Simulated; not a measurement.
The reference is InSe in the beta-GaS type structure (space group P6_3/mmc, No. 194; a = 4.032 Å, c = 16.763 Å; layered, stacked along the Cartesian z axis). Axes: x lies along a and z along c of the hexagonal cell.

(Cell as relaxed with PBE-D3(BJ).)

Levels (PAW, earlier PAW set): PBE-D3(BJ) (420 eV, without spin-orbit coupling); r2SCAN+rVV10 (500 eV, scalar-relativistic without spin-orbit coupling).

Each level relaxes its own structure.

| base | PBE-D3(BJ) | r2SCAN+rVV10 |
|---|---|---|
| volume per atom | 29.50 Å³ | 29.56 Å³ |
| lattice parameter a | 4.032 Å | 4.016 Å |
| band gap | 0.37 eV | 0.85 eV |

Modification: the symmetric strain tensor [-0.0060 0.0054 0.0003; 0.0054 -0.0013 -0.0062; 0.0003 -0.0062 0.0080], atoms relaxed at fixed cell.

| quantity | PBE-D3(BJ) | r2SCAN+rVV10 |
|---|---|---|
| band gap | 0.46 eV | ___ |
| shortest interatomic distance | 2.654 Å | ___ |
| pressure (mean of the normal stresses, compression positive) | 0.09 GPa | ___ |
| electron mass | 0.050 mₑ along z, 0.12 mₑ across (at Γ) | ___ |
| gap character | direct at Γ | ___ |

Question: Given the PBE-D3(BJ) results, estimate those of r2SCAN+rVV10.

Answer: 
- band gap, r2SCAN+rVV10: 0.95 eV
- shortest interatomic distance, r2SCAN+rVV10: 2.637 Å
- pressure (mean of the normal stresses, compression positive), r2SCAN+rVV10: 0.14 GPa
- electron mass, r2SCAN+rVV10: 0.093 mₑ along z, 0.14 mₑ across (at Γ)
- gap character, r2SCAN+rVV10: direct at Γ

PBE-D3(BJ)'s band gap lies 0.49 eV below r2SCAN+rVV10's; PBE-D3(BJ)'s shortest interatomic distance lies 0.017 Å above r2SCAN+rVV10's (0.6 %); the two agree on the gap character. Neither level is exact; r2SCAN+rVV10 is the comparison here, not a measurement.

Masses are band curvatures over ±0.01 Å⁻¹ around the edge. Whether these cells are dynamically stable was not tested. Labels are those of the standard path for the cell's own space group.
